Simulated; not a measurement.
A 97-atom cell of Al interstitial in wurtzite AlN, charge +1, off equilibrium (a step of a relaxation). These are PBE, PAW (plane waves to 420 eV) values and carry that method's errors. 2×2×2 shifted k-points, no spin polarisation. The relaxation began from the geometry relaxed at the charge before, with small random moves. Other starts of this defect can end lower.

```
97
Lattice="9.391 0.000 0.000 0.000 10.844 0.000 0.000 0.000 10.036" Properties=species:S:1:pos:R:3 pbc="T T T"
Al    -0.004     1.832     5.039
Al     0.011     3.600     2.513
Al     1.732     1.023     2.684
Al     1.579     4.520     5.007
N     -0.004     1.754     2.004
N      0.002     3.618     4.424
N      1.584     0.918     4.501
N      1.555     4.490     1.900
Al     0.007     1.779     9.767
Al     0.003     3.645     7.496
Al     1.612     0.930     7.427
Al     1.574     4.501    10.018
N     -0.001     1.822     6.937
N      0.003     3.613     9.414
N      1.661     0.973     9.306
N      1.579     4.514     6.916
Al     0.000     7.160     5.023
Al     0.001     8.826     2.658
Al     1.583     6.293     2.488
Al     1.591     9.927     5.035
N     -0.003     7.191     1.894
N     -0.010     8.993     4.498
N      1.578     6.315     4.396
N      1.525     9.959     1.989
Al    -0.012     7.190     9.999
Al    -0.004     8.975     7.412
Al     1.578     6.310     7.525
Al     1.545     9.923     9.802
N      0.000     7.168     6.901
N     -0.005     8.915     9.322
N      1.585     6.301     9.436
N      1.575     9.934     6.935
Al     3.182     1.848     5.034
Al     3.154     3.652     2.491
Al     4.697     0.900     2.498
Al     4.695     4.536     5.009
N      3.151     1.839     1.888
N      3.142     3.627     4.398
N      4.700     0.900     4.396
N      4.697     4.553     1.897
Al     3.152     1.821     9.993
Al     3.142     3.630     7.521
Al     4.695     0.910     7.534
Al     4.694     4.553    10.018
N      3.174     1.837     6.903
N      3.145     3.639     9.433
N      4.697     0.902     9.443
N      4.697     4.537     6.914
Al     3.136     7.217     5.009
Al     3.119     9.030     2.514
Al     4.699     6.355     2.497
Al     4.698     9.949     5.017
N      3.117     7.254     1.898
N      3.136     9.033     4.428
N      4.693     6.336     4.403
N      4.705     9.937     1.901
Al     3.123     7.232    10.017
Al     3.153     9.024     7.499
Al     4.698     6.332     7.518
Al     4.698     9.945    10.018
N      3.130     7.225     6.922
N      3.124     9.043     9.421
N      4.697     6.352     9.429
N      4.694     9.951     6.923
Al     6.213     1.850     5.033
Al     6.238     3.641     2.488
Al     7.659     1.020     2.666
Al     7.813     4.514     5.008
N      6.234     1.849     1.893
N      6.253     3.622     4.396
N      7.815     0.913     4.523
N      7.830     4.490     1.896
Al     6.233     1.823    10.005
Al     6.250     3.631     7.518
Al     7.781     0.926     7.413
Al     7.819     4.504    10.021
N      6.220     1.838     6.908
N      6.249     3.638     9.431
N      7.747     0.948     9.322
N      7.815     4.513     6.912
Al     6.261     7.220     5.005
Al     6.245     9.046     2.512
Al     7.811     6.290     2.491
Al     7.807     9.926     5.025
N      6.276     7.249     1.896
N      6.258     9.035     4.420
N      7.813     6.314     4.398
N      7.892     9.992     1.987
Al     6.263     7.229    10.018
Al     6.241     9.023     7.500
Al     7.817     6.311     7.522
Al     7.852     9.944     9.792
N      6.260     7.226     6.921
N      6.255     9.040     9.422
N      7.815     6.299     9.434
N      7.816     9.931     6.931
Al     0.002     0.004     1.330
```

Problem. Which atoms (counted from 1) feel the largest forces, and how much energy is released by the end of this relaxation?

Solution. 
| atom | Fx | Fy | Fz | size (eV/Å) |
|---|---|---|---|---|
| Al28 | -0.78 | 0.96 | 0.04 | 1.24 |
| N79 | -0.76 | 0.37 | -0.68 | 1.08 |
| N30 | 0.02 | -0.54 | -0.82 | 0.98 |
| N88 | -0.67 | -0.38 | 0.58 | 0.97 |
| Al18 | 0.01 | 0.66 | 0.25 | 0.71 |
| N21 | 0.02 | -0.68 | -0.10 | 0.69 |
Relaxation lowers the energy by 0.44 eV.
